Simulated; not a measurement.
Cell and atoms of amorphous Si$_{30}$N$_{40}$W:

```xyz
71
Lattice="9.5169 -0.0740 -0.5231 -0.0740 9.0662 -0.0918 -0.5231 -0.0918 9.4032" Properties=species:S:1:pos:R:3 pbc="T T T"
Si     0.3287     0.2269     7.4166
Si     1.9654     2.5742     8.0133
Si     1.6914     2.2299     2.7891
Si     7.9189     2.6076     7.2611
Si     5.2873     3.9476     5.7467
Si     0.7036     2.7925     5.7487
Si     3.4674     1.3787     6.2523
Si     7.2051     0.0786     8.6455
Si     5.1955     2.5626     8.4436
Si     4.8084     5.4694     8.3568
Si     2.4815     5.2172     6.4481
Si    -0.1352     6.6464     6.1354
Si     7.5031     6.6428     0.9568
Si     5.3346     8.3199     3.8550
Si     2.3678     7.8576     2.7767
Si     3.8289     0.5509     1.2689
Si     7.0821     5.6538     3.8554
Si    -0.4017     5.2645     9.2943
Si     2.6410     7.7456     6.8053
Si     0.9100     2.5296     0.3632
Si     6.5028     1.2818     1.6215
Si     9.1726     0.1891     1.8403
Si     2.0186     7.0738     9.1583
Si     4.6722     1.8685     3.5279
Si     2.4336     4.9582     1.6400
Si     5.5048     4.3905     1.7085
Si     6.8277     6.4276     7.4160
Si     7.2122     8.4003     5.5648
Si     3.5203     5.7892     3.8268
Si     0.2235     6.3928     3.1051
N      6.6399     5.6936     2.1735
N      3.1386     1.2229     2.8707
N      1.4467     8.2348     8.0305
N      8.8276     5.8800     4.0368
N      5.3273     4.1373    -0.0187
N      7.9906     8.3783     0.6948
N      3.2551     6.3184     7.9210
N      6.6949     8.1497     7.1945
N      3.7151     4.9638     5.2939
N      1.9099     5.9790     3.0100
N      5.6409     5.3083     6.8657
N      8.9409     8.2641     5.6025
N      3.7878     7.5063     3.7513
N      6.2130     2.7985     7.0722
N      6.5916     6.5047    -0.4156
N      1.8130     5.6830     0.1737
N      6.4433     0.5493     4.8182
N      1.5835     6.5875     5.9512
N      6.4799     7.1514     4.5265
N      6.4664     4.1570     4.4779
N      1.8340     3.4321     1.5577
N      8.7291     3.5034     8.5497
N      4.0186     4.9796     2.3400
N      2.9694     8.0020     1.1664
N      5.3453     0.2146     2.4349
N      9.0406     5.8537     0.9977
N      0.6288     8.1402     3.0548
N      1.4177     1.4342     6.6963
N      1.5182     3.9088     6.9069
N      1.0211     2.8038     4.1639
N      8.5901     0.9828     7.8961
N      3.6486     2.2690     7.7535
N      3.6684     8.8206     6.1267
N      6.6121     1.3880    -0.1039
N      0.7216     1.3229     1.5930
N      7.9747     1.2901     2.5704
N      5.7325     2.7395     2.3047
N      8.5481     5.9873     7.2303
N      8.5256     2.6016     5.6255
N      4.2556     2.4254     5.1159
W      7.2413     2.2220     4.1341
```

Level of theory: PBE, scalar-relativistic without spin-orbit coupling (plane waves to 420 eV, PAW). The usual formal charges leave 6 electrons over, so the level spacing at the Fermi energy parts defect or band states and needn't be the band gap.

Preparation: random packing, a CHGNet melt and quench, and a DFT relaxation. N atoms were pushed apart under 1.9 Å during the dynamics, to hinder bonds among them. The hot cell started wider than the set density and was brought back towards it in steps. It is the lowest in DFT energy of 2 quenches. It is a model cell: composition and starting density were chosen by hand, and all elements were melted together. No dispersion term was used. Its density started from a set value of 3.27 and ended at 3.26 g/cm³. Cooling (nominally 300 K/ps over its main leg) ran many orders faster than in experiment, which tends to leave more defects and strain. A cell of this size samples the disorder only roughly. Volume and shape were free in the relaxation. On a 2×2×2 Γ-centred mesh force components of up to 0.19 eV/Å stay, since the relaxation ran on the zone centre alone.

Cut-offs for bonds: Si-Si 2.60 Å, Si-N 2.20 Å, Si-W 2.74 Å, N-N 1.70 Å, N-W 2.56 Å, W-W 3.04 Å. Two cations that share two anions don't count as bonded, nor two that share one unless they lie closer than Si-Si 2.38 Å, Si-W 2.66 Å, W-W 2.95 Å (these limits are rounded, and a Si-W pair at 2.66 Å to two decimals still counts as bonded). Bond angles include those to bonded cations.

### Question
Give the coordination numbers, mean bond lengths and angles.

### Answer

The mean coordination of Si by anions is 3.93 (3 with 3, 26 with 4, 1 with 5); 3 close contacts or bonds to cations besides and the mean coordination of N comes out as 3.08 (2 with 2, 33 with 3, 5 with 4). The mean coordination of W by anions is 5.00 (1 with 5); 1 close contacts or bonds to cations besides and the mean Si-N bond comes out as 1.775 Å (spread 0.080 Å, 118 counted). The mean N-W bond is 2.096 Å (spread 0.174 Å, 5 counted) and the mean Si-Si bond is 2.363 Å (spread 0.000 Å, 1 counted). The bond angle at Si is mean 108.3°, spread 15.0° and the bond angle at N is mean 115.5°, spread 16.7°. The bond angle at W is mean 99.0°, spread 30.5°.

### Question
Which atoms depart from the most common coordination of their element, with bonds to cations counted as well as those to anions?

### Answer
Si5 has 5 (N50 1.74 Å, N41 1.80 Å, N39 1.93 Å, N70 1.94 Å, N44 1.98 Å); Si16 has 3 (N54 1.80 Å, N32 1.87 Å, N55 1.94 Å); Si24 has 5 (N70 1.73 Å, N32 1.79 Å, N67 1.84 Å, N55 2.09 Å, W71 2.66 Å); N37 has 4 (Si10 1.82 Å, Si23 1.91 Å, Si19 1.91 Å, Si11 2.00 Å); N40 has 4 (Si30 1.74 Å, Si25 1.79 Å, Si29 1.82 Å, Si15 1.95 Å); N55 has 4 (Si21 1.77 Å, Si14 1.79 Å, Si16 1.94 Å, Si24 2.09 Å); N58 has 4 (Si1 1.78 Å, Si6 1.80 Å, Si2 1.83 Å, Si7 2.10 Å); N60 has 2 (Si6 1.62 Å, Si3 1.63 Å); N63 has 2 (Si19 1.63 Å, Si7 1.65 Å); N67 has 4 (Si26 1.77 Å, Si21 1.78 Å, Si24 1.84 Å, W71 2.43 Å).
